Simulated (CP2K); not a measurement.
A self-consistent single point of a (110) slab of GaAs (cut from a parent of space group no. 216; 8 atoms in the cell) with CP2K.

Method of the run: PBEsol, GPW, DZVP-MOLOPT-SR-GTH basis, GTH-PBE potentials (GTH_POTENTIALS) (CP2K).

The change in words: vacuum of 8 angstrom (first run: 14 Å); SURFACE_DIPOLE_CORRECTION: default → T. Reference geometry:
```yaml
crystal:
  lattice:
    - [5.67825, 0.00000, 0.00000]
    - [0.00000, 4.01513, 0.00000]
    - [0.00000, 0.00000, 20.02272]
  atoms:
    - { symbol: As, position: [0.25000, 0.25000, 0.34960] }
    - { symbol: As, position: [0.75000, 0.75000, 0.44987] }
    - { symbol: As, position: [0.25000, 0.25000, 0.55014] }
    - { symbol: As, position: [0.75000, 0.75000, 0.65040] }
    - { symbol: Ga, position: [0.00000, 0.25000, 0.44987] }
    - { symbol: Ga, position: [0.50000, 0.75000, 0.34960] }
    - { symbol: Ga, position: [0.00000, 0.25000, 0.65040] }
    - { symbol: Ga, position: [0.50000, 0.75000, 0.55014] }
```

Reference input (self-consistent single point, DFT PBEsol, GPW, DZVP-MOLOPT-SR-GTH basis, GTH-PBE potentials (GTH_POTENTIALS)): CUTOFF = 600 Ry; REL_CUTOFF = 50 Ry; SMEAR/METHOD = FERMI_DIRAC; ELECTRONIC_TEMPERATURE = 232.09 K; KPOINTS/SCHEME = MONKHORST-PACK 2 3 1; GAMMA_CENTERED = T; XC_FUNCTIONAL = PBE:PBESOL; As/BASIS_SET = DZVP-MOLOPT-SR-GTH; As/POTENTIAL = GTH-PBE-q5; Ga/BASIS_SET = DZVP-MOLOPT-SR-GTH; Ga/POTENTIAL = GTH-PBE-q13; METHOD = GPW. This run's input differs from it in these lines:

```diff
@@ -11,2 +11,4 @@
     POTENTIAL_FILE_NAME GTH_POTENTIALS
+    SURFACE_DIPOLE_CORRECTION T
+    SURF_DIP_DIR Z
     &QS
@@ -69,3 +71,3 @@
       B 0.00000000 4.01512900 0.00000000
-      C 0.00000000 0.00000000 20.02271800
+      C 0.00000000 0.00000000 14.02271300
       PERIODIC XYZ
@@ -74,10 +76,10 @@
       SCALED
-      As       0.25000000     0.25000000     0.34960300
-      As       0.75000000     0.75000000     0.44986900
-      As       0.25000000     0.25000000     0.55013500
-      As       0.75000000     0.75000000     0.65039700
-      Ga       0.00000000     0.25000000     0.44986900
-      Ga       0.50000000     0.75000000     0.34960300
-      Ga       0.00000000     0.25000000     0.65039700
-      Ga       0.50000000     0.75000000     0.55013500
+      As       0.25000000     0.25000000     0.28525100
+      As       0.75000000     0.75000000     0.42841900
+      As       0.25000000     0.25000000     0.57158700
+      As       0.75000000     0.75000000     0.71474900
+      Ga       0.00000000     0.25000000     0.42841900
+      Ga       0.50000000     0.75000000     0.28525100
+      Ga       0.00000000     0.25000000     0.71474900
+      Ga       0.50000000     0.75000000     0.57158700
     &END COORD
```

Output, abridged:

```
 SCF WAVEFUNCTION OPTIMIZATION

  Step     Update method      Time    Convergence         Total energy    Change
     1 NoMix/Diag. 0.30E+00      -     2.00733345      -323.1383654839 -3.23E+02
     2 Broy./Diag. 0.30E+00      -     0.04638689      -323.1526824343 -1.43E-02
     3 Broy./Diag. 0.30E+00      -     0.16941643      -322.7101282613  4.43E-01
     4 Broy./Diag. 0.30E+00      -     0.00536821      -322.6495879783  6.05E-02
     5 Broy./Diag. 0.30E+00      -     0.00593412      -322.7668682510 -1.17E-01
     6 Broy./Diag. 0.30E+00      -     0.00492578      -322.8160855108 -4.92E-02

   [... lines left out ...]
 * / \                                                    surface_dipole.F:207 *
 *******************************************************************************

 ===== Routine Calling Stack =====

            9 calc_dipsurf_potential
            8 qs_ks_build_kohn_sham_matrix
            7 rebuild_ks_matrix
            6 qs_ks_update_qs_env
            5 scf_env_do_scf_inner_loop
            4 scf_env_do_scf
            3 qs_energies
            2 qs_forces
            1 CP2K
Abort(1) on node 0 (rank 0 in comm 0): application called MPI_Abort(MPI_COMM_WORLD, 1) - process 0
```

The program stopped after iteration 6 with the error "Dipole correction needs more vacuum space above the surface": 8 Å of vacuum was too little for the surface dipole correction here. 

The starting cell has typed, rounded lattice constants, without a prior relaxation at this level. The slab is cut from that crystal, and its faces are unrelaxed. Its lattice was rescaled by up to half a per cent. Values carry the incompleteness of an atom-centred basis. The potentials were made for another functional than the one used.
